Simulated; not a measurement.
A structure of zinc blende SiC, (110) cell, strained to SiC -3.0% (held in plane at the lattice of SiC strained by -3 %) off equilibrium:

```xyz
4
Lattice="3.0041 0.0000 0.0000 0.0000 4.2484 0.0000 0.0000 0.0000 3.1621" Properties=species:S:1:pos:R:3 pbc="T T T"
Si     0.0000     0.0000     0.0000
C      1.5021     1.0621     0.0000
Si     1.5021     2.1242     1.5811
C      0.0000     3.1863     1.5811
```

All values below come from PBE (plane waves to 420 eV, PAW). Spin–orbit coupling is left out. Its k-point mesh 10×7×10, Fermi–Dirac width 0.01 eV.

Problem. What forces act on the atoms (eV/Å, in the order given), and what is the pressure?

Solution. 
```tsv
atom	Fx	Fy	Fz
Si1	0.000	-0.502	0.000
C2	0.000	0.502	0.000
Si3	0.000	-0.502	0.000
C4	0.000	0.502	0.000
```

Pressure: 9.80 GPa.
